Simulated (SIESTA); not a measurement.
# Short convergence ladders for SnO₂ (Cmm2, 6 atoms in the cell)

```
CELL_PARAMETERS angstrom
      4.72578     0.00000     0.00000
      0.00000     4.72578     0.00000
      0.00000     0.00000     3.18043
ATOMIC_POSITIONS crystal
  Sn 0.00000 0.00000 0.01572
  Sn 0.50000 0.50000 0.50000
  O  0.30700 0.30700 0.00000
  O  0.80700 0.19300 0.50000
  O  0.19300 0.80700 0.50000
  O  0.69300 0.69300 0.00000
```

Base method: GGA PBE, numerical atomic orbitals TZP, PseudoDojo PBE standard norm-conserving potentials (rewritten from UPF to PSML) (SIESTA 5.4.2).

Base settings: XC.functional = GGA; XC.authors = PBE; potentials = PseudoDojo PBE standard; PAO.BasisSize = TZP; PAO.EnergyShift = 0.01 Ry; MeshCutoff = 300 Ry; kgrid.MonkhorstPack = 3 3 4; OccupationFunction = FD; ElectronicTemperature = 0.01 eV; MaxSCFIterations = 150.

**Shifted k-point meshes**

Only quantities that move along the ladder and can be compared are tabulated.

```tsv
kgrid.MonkhorstPack	free energy less the last step's (meV/atom)	pressure (GPa)	largest difference of a force vector from the last step's (eV/Å)
1 1 2 shifted by 0.5 0.5 0.5	-23.39	17.96	0.468
2 2 3 shifted by 0.5 0.5 0.5	-11.27	16.19	0.008
3 3 5 shifted by 0.5 0.5 0.5	-1.18	16.13	0.002
4 4 6 shifted by 0.5 0.5 0.5	-0.22	16.15	0.000
6 6 8 shifted by 0.5 0.5 0.5	-0.02	16.13	0.000
7 7 10 shifted by 0.5 0.5 0.5	-0.01	16.13	0.000
8 8 12 shifted by 0.5 0.5 0.5	0.00	16.13	0.000
10 10 15 shifted by 0.5 0.5 0.5	0.00	16.13	0.000
15 15 22 shifted by 0.5 0.5 0.5	0.00	16.13	0.000
```

Coarsest kgrid.MonkhorstPack that holds the pressure within 0.1 GPa of the last step, with all finer ones: 2 2 3 shifted by 0.5 0.5 0.5; the step before is off by 1.8 GPa.

Coarsest kgrid.MonkhorstPack that holds the free energy within 5 meV/atom of the last step, with all finer ones: 3 3 5 shifted by 0.5 0.5 0.5; the step before is off by 11 meV/atom.

Coarsest kgrid.MonkhorstPack that holds the forces within 0.01 eV/Å of the last step, with all finer ones: 2 2 3 shifted by 0.5 0.5 0.5; the step before is off by 0.47 eV/Å.

**The width of Fermi-Dirac smearing**

The mesh stays at the base's, so the ladder's end is converged at best in this setting alone.

Only quantities that move along the ladder and can be compared are tabulated; the gap is left out on so coarse a mesh.

```csv
ElectronicTemperature,free energy less the last step's (meV/atom),pressure (GPa),largest difference of a force vector from the last step's (eV/Å)
1 eV,-128.97,25.25,0.181
0.5 eV,-12.35,17.60,0.041
0.2 eV,-0.45,16.20,0.006
0.1 eV,-0.01,16.03,0.000
0.02 eV,0.00,16.02,0.000
```

Widest ElectronicTemperature that holds the pressure within 0.1 GPa of the last step, with all finer ones: 0.1 eV; the step before is off by 0.18 GPa.

Widest ElectronicTemperature that holds the free energy within 0.5 meV/atom of the last step, with all finer ones: 0.2 eV; the step before is off by 12 meV/atom.

Widest ElectronicTemperature that holds the forces within 0.01 eV/Å of the last step, with all finer ones: 0.2 eV; the step before is off by 0.041 eV/Å.

**The SCF threshold**

In this ladder: SCF.DM.Tolerance = default; SCF.DM.Converge = false; SCF.H.Converge = false; SCF.FreeE.Converge = true.

The mesh stays at the base's, so the ladder's end is converged at best in this setting alone.

Only quantities that move along the ladder and can be compared are tabulated; the gap is left out on so coarse a mesh.

| SCF.FreeE.Tolerance | pressure (GPa) | largest difference of a force vector from the last step's (eV/Å) |
|---|---|---|
| 1.0E-01 eV | 15.48 | 0.010 |
| 1.0E-02 eV | 16.16 | 0.007 |
| 1.0E-03 eV | 16.06 | 0.001 |
| 1.0E-04 eV | 16.07 | 0.001 |
| 1.0E-05 eV | 16.07 | 0.001 |
| 1.0E-06 eV | 16.02 | 0.000 |
| 1.0E-07 eV | 16.02 | 0.000 |
| 1.0E-10 eV | 16.02 | 0.000 |
| 1.0E-12 eV | 16.02 | 0.000 |

Coarsest SCF.FreeE.Tolerance that holds the pressure within 0.1 GPa of the last step, with all finer ones: 1.0E-03 eV; the step before is off by 0.14 GPa.

Coarsest SCF.FreeE.Tolerance that holds the forces within 0.005 eV/Å of the last step, with all finer ones: 1.0E-03 eV; the step before is off by 0.007 eV/Å.

On the base run: the starting cell has typed, rounded lattice constants, without a prior relaxation at this level. Its lattice was rescaled by up to half a per cent. One atom was moved a little off its site on purpose. Values carry the incompleteness of an atom-centred basis. In the base run, with a pressure of about 16 GPa the cell is away from its equilibrium volume at this level. In the base run, forces exceed 1 eV/Å.
